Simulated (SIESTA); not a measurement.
**Worked example: self-consistent single point of CdS (F-43m, 2 atoms in the cell) in SIESTA**

Method: GGA PBE, numerical atomic orbitals DZP, PseudoDojo PBE standard norm-conserving potentials (rewritten from UPF to PSML) in SIESTA.

Input:

```
# files in the folder: Cd.psml S.psml (PseudoDojo PBE standard)
SystemName  CdS
SystemLabel CdS

NumberOfAtoms                2
NumberOfSpecies              2
%block ChemicalSpeciesLabel
  1 48 Cd
  2 16 S
%endblock ChemicalSpeciesLabel
LatticeConstant              4.094785 Ang
%block LatticeVectors
     0.000000000    0.707106722    0.707106722
     0.707106722    0.000000000    0.707106722
     0.707106722    0.707106722    0.000000000
%endblock LatticeVectors
AtomicCoordinatesFormat      Bohr
%block AtomicCoordinatesAndAtomicSpecies
     0.000000000    0.000000000    0.000000000  1
     2.735803754    2.735803754    2.735803754  2
%endblock AtomicCoordinatesAndAtomicSpecies

XC.functional                GGA
XC.authors                   PBE
PAO.BasisSize                DZP
PAO.EnergyShift              0.005 Ry
MeshCutoff                   350 Ry
%block kgrid.MonkhorstPack
    7   0   0  0.0
    0   7   0  0.0
    0   0   7  0.0
%endblock kgrid.MonkhorstPack
OccupationFunction           FD
ElectronicTemperature        232.09 K

MaxSCFIterations             150
SCF.Mixer.Method             Broyden
SCF.Mixer.Weight             0.1
SCF.Mixer.History            6
SCF.DM.Tolerance             1.0E-04
Diag.ParallelOverK           true
WriteForces                  true
Charge.Mulliken              end
```

Output (repeated stretches shortened):

```
reinit: Reading from file input.fdf

reinit: System Name: CdS
reinit: System Label: CdS

coor:   Atomic-coordinates input format  =     Cartesian coordinates
coor:                                            (in Bohr units)

siesta: Atomic coordinates (Bohr) and species
siesta:      0.00000   0.00000   0.00000  1        1
siesta:      2.73580   2.73580   2.73580  2        2

siesta: System type = bulk

initatomlists: Number of atoms, orbitals, and projectors:      2    32    36

siesta: ******************** Simulation parameters ****************************
redata: Spin configuration                          = none
redata: Time-Reversal Symmetry                      = T
redata: Number of Atomic Species                    =        2
redata: Mesh Cutoff                                 =   350.0000 Ry
redata: Net charge of the system                    =     0.0000 |e|
redata: Min. number of SCF Iter                     =        0
redata: Max. number of SCF Iter                     =      150
redata: SCF convergence failure will abort job
redata: SCF mix quantity                            = Hamiltonian
redata: Mix DM or H after convergence               =   F
redata: Recompute H after scf cycle                 =   F
redata: Mix DM in first SCF step                    =   T
redata: No kicks to SCF
redata: DM Mixing Weight for Kicks                  =     0.5000
redata: Require Harris convergence for SCF          =   F
redata: Harris energy tolerance for SCF             =     0.000100 eV
redata: Require DM convergence for SCF              =   T
redata: DM tolerance for SCF                        =     0.000100
redata: Require EDM convergence for SCF             =   F
redata: EDM tolerance for SCF                       =     0.001000 eV
redata: Require H convergence for SCF               =   T
redata: Hamiltonian tolerance for SCF               =     0.001000 eV
redata: Require (free) Energy convergence for SCF   =   F
redata: (free) Energy tolerance for SCF             =     0.000100 eV
redata: Using DFT-D3 dispersion                     =   F
redata: Using Saved Data (generic)                  =   F
redata: Method of Calculation                       = Diagonalization
redata: Electronic Temperature                      =   232.0900 K
redata: Number of TDED substeps                     =        3
redata: Dynamics option                             = Single-point calculation
redata: Save all siesta data in one NC              =   F
redata: ***********************************************************************

%block SCF.Mixers
  Broyden
%endblock SCF.Mixers

%block SCF.Mixer.Broyden
  # Mixing method
  method broyden

  # Mixing options
  weight 0.1000
  weight.linear 0.1000
  weight.prime 0.1000
  history 6
%endblock SCF.Mixer.Broyden

DM_history_depth set to one: no extrapolation allowed by default for geometry relaxation
Size of DM history Fstack: 1
Total number of electrons:    26.000000
Total ionic charge:    26.000000

* ProcessorY, Blocksize:    1  33

* Orbital distribution balance (max,min):    32    32

 Kpoints in:          196 . Kpoints trimmed:          172

siesta: k-grid: Number of k-points = 172
siesta: k-points from Monkhorst-Pack grid
siesta: k-cutoff (effective) =    14.332 Ang
siesta: k-point supercell and displacements
siesta: k-grid:     7     0     0      0.000
siesta: k-grid:     0     7     0      0.000
siesta: k-grid:     0     0     7      0.000

diag: Algorithm                                     = D&C
diag: Parallel over k                               =   F
diag: Use parallel 2D distribution                  =   F
diag: Parallel block-size                           = 33
diag: Parallel distribution                         =     1 x     1
diag: Used triangular part                          = Lower
diag: Absolute tolerance                            =  0.100E-15
diag: Orthogonalization factor                      =  0.100E-05
diag: Memory factor                                 =  1.0000

superc: Internal auxiliary supercell:     5 x     5 x     5  =     125
superc: Number of atoms, orbitals, and projectors:    250   4000   4500

                        Single-point calculation

superc: Internal auxiliary supercell:     5 x     5 x     5  =     125
superc: Number of atoms, orbitals, and projectors:    250   4000   4500

outcell: Unit cell vectors (Ang):
        0.000000    2.895450    2.895450
        2.895450    0.000000    2.895450
        2.895450    2.895450    0.000000

outcell: Cell vector modules (Ang)   :    4.094785    4.094785    4.094785
outcell: Cell angles (23,13,12) (deg):     60.0000     60.0000     60.0000
outcell: Cell volume (Ang**3)        :     48.5488
new_DM -- step:     1
Initializing Density Matrix...

Attempting to read DM from file... Failed...
DM filled with atomic data:

InitMesh: MESH = 40 x 40 x 40 = 64000
InitMesh: Mesh cutoff (required, used) =   350.000   395.595 Ry

stepf: Fermi-Dirac step function

        iscf     Eharris(eV)        E_KS(eV)     FreeEng(eV)     dDmax    Ef(eV) dHmax(eV)
   scf:    1    -5061.010110    -5068.533280    -5068.533280  1.621937 -3.633743  9.649007
   scf:    2    -5070.436869    -5069.530165    -5069.530165  0.097583 -4.123345  7.193428
   scf:    3    -5071.240414    -5070.723223    -5070.723223  0.270907 -3.579092  0.418933
   scf:    4    -5070.724723    -5070.724149    -5070.724149  0.007183 -3.622379  0.264230
   scf:    5    -5070.725937    -5070.725734    -5070.725734  0.022387 -3.768930  0.145359
   scf:    6    -5070.723764    -5070.724830    -5070.724830  0.005748 -3.813972  0.289648
   scf:    7    -5070.725814    -5070.725338    -5070.725338  0.002892 -3.800252  0.227935
   scf:    8    -5070.726578    -5070.726150    -5070.726150  0.009811 -3.747440  0.010478
   scf:    9    -5070.726155    -5070.726153    -5070.726153  0.000643 -3.746705  0.000481
   scf:   10    -5070.726153    -5070.726153    -5070.726153  0.000028 -3.746848  0.000371

SCF Convergence by DM+H criterion
max |DM_out - DM_in|         :     0.0000281768
max |H_out - H_in|      (eV) :     0.0003713659
SCF cycle converged after 10 iterations

Using DM_out to compute the final energy and forces

siesta: E_KS(eV) =            -5070.7262

siesta: E_KS - E_eggbox =     -5070.7262

siesta: Atomic forces (eV/Ang):
     1   -0.000137   -0.000137   -0.000137
     2    0.000136    0.000136    0.000136
   Tot   -0.000001   -0.000001   -0.000001
   Max    0.000137
   Res    0.000136    sqrt( Sum f_i^2 / 3N )
   Max    0.000137    constrained

Stress tensor Voigt[x,y,z,yz,xz,xy] (kbar):      -41.95      -41.95      -41.95       -0.09       -0.09       -0.09
(Free)E + p*V (eV/cell)    -5069.4551
Target enthalpy (eV/cell)    -5070.7262

siesta: Program's energy decomposition (eV):
siesta: Ebs     =      -812.661843
siesta: Eions   =      7392.850051
siesta: Ena     =      1106.120512
siesta: Ekin    =      1781.883179
siesta: Enl     =       155.847112
siesta: Eso     =         0.000000
siesta: Edftu   =         0.000000
siesta: DEna    =        23.030744
siesta: DUscf   =         0.781945
siesta: DUext   =         0.000000
siesta: Ex      =      -702.327663
siesta: Ec      =       -43.211931
siesta: Exc     =      -745.539593
siesta: Eharris =     -5070.726153
siesta: Etot    =     -5070.726153
siesta: FreeEng =     -5070.726153

siesta: Stress tensor (static) (eV/Ang**3):
siesta:    -0.026180   -0.000057   -0.000057
siesta:    -0.000057   -0.026180   -0.000057
siesta:    -0.000057   -0.000057   -0.026180

siesta: Cell volume =         48.548767 Ang**3

siesta: Pressure (static):
siesta:                Solid            Molecule  Units
siesta:           0.00028514          0.00028510  Ry/Bohr**3
siesta:           0.02618041          0.02617634  eV/Ang**3
siesta:          41.94563582         41.93911756  kBar

mulliken: Atomic and Orbital Populations:

Species: Cd
Atom  Qatom  Qorb
               4s      5s      5s      4py     4pz     4px     5py     5pz
               5px     4dxy    4dyz    4dz2    4dxz    4dx2-y2 4dxy    4dyz
               4dz2    4dxz    4dx2-y2
   1 19.646   1.997   0.774  -0.009   2.001   2.001   2.001   0.332   0.332
              0.332   1.908   1.908   1.923   1.908   1.923   0.069   0.069

              0.054   0.069   0.054

Species: S
Atom  Qatom  Qorb
               3s      3s      3py     3pz     3px     3py     3pz     3px
               3Pdxy   3Pdyz   3Pdz2   3Pdxz   3Pdx2-y2
   2  6.354   1.670   0.079   1.396   1.396   1.396   0.098   0.098   0.098
              0.027   0.027   0.021   0.027   0.021

mulliken: Qtot =       26.000

Mulliken Atomic Populations:
Atom #   charge [q] valence [e]  Species
     1     0.353827   19.646173  Cd
     2    -0.353827    6.353827  S
 Total    -0.000000
```

The run converged in 10 iterations.

The starting cell has typed, rounded lattice constants, without a prior relaxation at this level. Its lattice was rescaled by up to half a per cent. Values carry the incompleteness of an atom-centred basis. With a pressure of about 4 GPa the cell is away from its equilibrium volume at this level.
